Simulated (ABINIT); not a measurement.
# Several settings converged on Cl (Cm, 4 atoms in the cell)

```
CELL_PARAMETERS angstrom
      2.24672    -3.12936     0.00000
      2.24672     3.12936     0.00000
      0.00000     0.00000     8.28478
ATOMIC_POSITIONS crystal
  Cl 0.87700 0.87700 0.90304
  Cl 0.62300 0.62300 0.39700
  Cl 0.37700 0.37700 0.60300
  Cl 0.12300 0.12300 0.10300
```

Base method: PBEsol, norm-conserving pseudopotentials (PseudoDojo nc-sr-04 PBEsol standard) (plane waves; ABINIT 10.0.3).

Base settings: pseudos = [Cl.upf]; ecut = 789 eV; occopt = 3; tsmear = 0.01 eV; ngkpt = 3 3 1; nshiftk = 1; shiftk = 0 0 0; potentials = PseudoDojo nc-sr-04 PBEsol standard; nband = 19; kptopt = 1.

The count of work is k-points × plane waves × bands × iterations; it is no time. 

**The cutoff for other potential files**

Level: DFT, PBEsol, plane waves, PAW (JTH v2.0 PBE PAW, files made for PBE).

In this ladder: pseudos = [Cl.GGA_PBE-JTH.xml]; potentials = JTH v2.0 PBE PAW; pawxcdev = 0; ixc = -116133. Moved along: pawecutdg.

The second cell is the first with its lattice scaled by 0.98.

The mesh stays at the base's, so the ladder's end is converged at best in this setting alone.

Only quantities that move along the ladder and can be compared are tabulated; the gap is left out on so coarse a mesh.

```tsv
ecut	free energy less the last step's (meV/atom)	energy of the compressed cell less the first (meV/atom)	pressure (GPa)	largest difference of a force vector from the last step's (eV/Å)	count of work / last
327 eV	39.46	3.82	-1.22	0.152	0.097
381 eV	22.69	2.63	-0.74	0.116	0.12
490 eV	8.73	-0.08	-1.03	0.071	0.20
599 eV	2.81	-0.12	-0.95	0.024	0.24
707 eV	0.63	0.00	-0.82	0.040	0.32
844 eV	0.80	-0.35	-0.91	0.016	0.44
1061 eV	0.08	-0.18	-0.86	0.031	0.62
1415 eV	0.00	-0.39	-0.87	0.000	1.0
```

Coarsest ecut that holds the energy of the compressed cell less the first within 2 meV/atom of the last step, with all finer ones: 490 eV, at 0.20 of the last step's count of work; the step before is off by 3.0 meV/atom.

Coarsest ecut that holds the free energy within 0.5 meV/atom of the last step, with all finer ones: 1061 eV; the step before is off by 0.80 meV/atom.

Coarsest ecut that holds the pressure within 0.1 GPa of the last step, with all finer ones: 599 eV, at 0.24 of the last step's count of work; the step before is off by 0.15 GPa.

The energy difference between the two cells stays within 1 meV/atom of the last step's from 490 eV on, the total only from 707 eV on: much of the error is common to both cells and cancels.

**The cutoff for other potential files**

Level: DFT, PBEsol, plane waves, norm-conserving pseudopotentials (PseudoDojo nc-fr-04 PBEsol standard).

In this ladder: potentials = PseudoDojo nc-fr-04 PBEsol standard.

The second cell is the first with its lattice scaled by 0.98.

The mesh stays at the base's, so the ladder's end is converged at best in this setting alone.

Only quantities that move along the ladder and can be compared are tabulated; the gap is left out on so coarse a mesh.

```csv
ecut,free energy less the last step's (meV/atom),energy of the compressed cell less the first (meV/atom),pressure (GPa),largest difference of a force vector from the last step's (eV/Å),count of work / last
354 eV,436.65,1.47,-8.32,0.010,0.11
435 eV,148.36,-3.34,-4.19,0.032,0.14
544 eV,30.04,-1.32,-1.81,0.018,0.20
680 eV,3.39,-1.07,-1.06,0.001,0.28
789 eV,0.57,-1.12,-0.95,0.001,0.35
952 eV,0.15,-1.12,-0.93,0.000,0.49
1197 eV,0.06,-1.12,-0.93,0.000,0.70
1578 eV,0.00,-1.12,-0.93,0.000,1.0
```

Coarsest ecut that holds the pressure within 0.1 GPa of the last step, with all finer ones: 789 eV, at 0.35 of the last step's count of work; the step before is off by 0.14 GPa.

Coarsest ecut that holds the forces within 0.005 eV/Å of the last step, with all finer ones: 680 eV, at 0.28 of the last step's count of work; the step before is off by 0.018 eV/Å.

Coarsest ecut that holds the energy of the compressed cell less the first within 0.5 meV/atom of the last step, with all finer ones: 544 eV, at 0.20 of the last step's count of work; the step before is off by 2.2 meV/atom.

The energy difference between the two cells stays within 1 meV/atom of the last step's from 544 eV on, the total only from 789 eV on: much of the error is common to both cells and cancels.

At the lowest cutoff the pressure lies 7.4 GPa under the last step's, the usual sign of Pulay stress in an incomplete plane-wave basis.

On the base run: the starting cell has typed, rounded lattice constants, without a prior relaxation at this level. Its lattice was rescaled by up to half a per cent. One atom was moved a little off its site on purpose. The mesh is very coarse (it stands for a supercell whose shortest vector is 8 Å): a converged loop gives no converged values here.
